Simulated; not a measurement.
Start of a relaxation of (Ga,In)(As,Sb) alloy cell Ga3In5As5Sb3 (zinc blende start), prepared with a machine-learned potential:

```xyz
16
Lattice="0.0020 6.1982 6.1978 6.2005 0.0000 6.1999 6.1979 6.1976 0.0026" Properties=species:S:1:pos:R:3 pbc="T T T"
In    -0.0631     0.1272     0.0852
In     2.9798     3.1615     0.0512
Ga     3.0306     0.0482     3.1653
In     6.2245     3.1155     3.1515
Ga     0.0451     3.0273     2.9964
In     3.1131     6.2244     2.9529
In     3.1441     2.9546     6.2227
Ga     6.3230     6.1663     6.1905
As     1.5915     1.5169     1.6666
As     4.6789     4.6125     1.5352
As     4.5993     1.4704     4.5558
As     7.7604     4.7644     4.6326
Sb     1.4820     4.6003     4.6118
Sb     4.7599     7.7519     4.6834
Sb     4.6813     4.7291     7.8020
As     7.6517     7.7085     7.6983
```

Calculation: PBE (plane waves to 420 eV, PAW). No spin–orbit coupling. Its k-point mesh 4×4×4, Fermi–Dirac width 0.01 eV.

Held fixed: nothing of the cell; free forces relaxed under 0.03 eV/Å.

Question: What does it relax into, and how much energy is released?

Answer: The energy falls by 0.120 eV, and the end has space group P1.

```xyz
16
Lattice="0.0022 6.2017 6.2027 6.2027 0.0018 6.2032 6.2006 6.2001 0.0039" Properties=species:S:1:pos:R:3 pbc="T T T"
In    -0.0492     0.0605     0.0561
In     3.0464     3.1564     0.0514
Ga     3.0475     0.0535     3.1669
In     6.1952     3.1089     3.1132
Ga     0.0591     3.0440     3.0412
In     3.1020     6.2109     2.9905
In     3.1072     2.9852     6.2042
Ga     6.3100     6.1973     6.1984
As     1.5571     1.5503     1.6680
As     4.6575     4.6481     1.5504
As     4.5950     1.4881     4.5919
As     7.7534     4.7684     4.6609
Sb     1.4987     4.6004     4.6009
Sb     4.7607     7.7526     4.6552
Sb     4.7058     4.6975     7.8025
As     7.6811     7.6954     7.6973
```
